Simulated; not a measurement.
# Gaps of 9 crystals under hydrostatic pressure

Cells relaxed with PBEsol to the stress (compression positive), bands by PBE with spin-orbit coupling, rigid bands (plane waves, PAW). The ln V is that of the volume.

```
Crystal                       gap unloaded (eV)  tension (GPa)  ln V (%)  gap (eV)  compression (GPa)  ln V (%)  gap (eV)
----------------------------  -----------------  -------------  --------  --------  -----------------  --------  --------
zincblende CdTe (F-43m)                   0.492          -1.00      2.57     0.417               1.00     -2.29     0.562
diamond-structure Si (Fd-3m)              0.559          -3.60      4.20     0.631               3.60     -3.56     0.491
zincblende InP (F-43m)                    0.641          -1.00      1.56     0.556               1.00     -1.43     0.719
wurtzite ZnO (P6_3mc)                     0.791          -4.40      3.26     0.745               8.80     -5.39     0.863
zincblende SiC (F-43m)                    1.356         -10.00      4.97     1.398              10.00     -4.16     1.316
zincblende GaP (F-43m)                    1.555          -4.20      5.61     1.398               2.80     -3.07     1.497
zincblende GaN (F-43m)                    1.752          -4.00      2.23     1.609               4.00     -2.03     1.883
wurtzite GaN (P6_3mc)                     1.930          -4.00      2.23     1.783               4.00     -2.03     2.064
zincblende ZnS (F-43m)                    2.206          -1.00      1.30     2.150               1.00     -1.24     2.261
```

Task: Work out the change of the gap per unit ln V on each side. Which crystal answers most strongly to tension, and does the size follow the gap?

Result: 
| Crystal | tension (eV) | compression (eV) |
|---|---|---|
| CdTe (F-43m) | -2.9 | -3.1 |
| Si (Fd-3m) | 1.7 | 1.9 |
| InP (F-43m) | -5.4 | -5.5 |
| ZnO (P6_3mc) | -1.4 | -1.3 |
| SiC (F-43m) | 0.8 | 1.0 |
| GaP (F-43m) | -2.8 | 1.9 |
| GaN (F-43m) | -6.4 | -6.5 |
| GaN (P6_3mc) | -6.6 | -6.6 |
| ZnS (F-43m) | -4.3 | -4.4 |

Strongest under tension, with those that 0.01 eV in the gaps can't tell from it: GaN (F-43m), GaN (P6_3mc). The rank correlation of the size under tension with the unloaded gap is 0.43. In 1 of 9 crystals the two values differ in sign, which shows that the gap turns somewhere between the two loads, not necessarily near zero load.

Gaps are resolved to about 0.01 eV, and the values are means up to the load shown; the lowest valley can differ between crystals and loads. Every relaxation keeps its starting phase, so transitions and fracture can't show.

GaN (F-43m) is not the form stable at room temperature and pressure; it is a metastable, high-pressure, high- or low-temperature or hypothetical form.
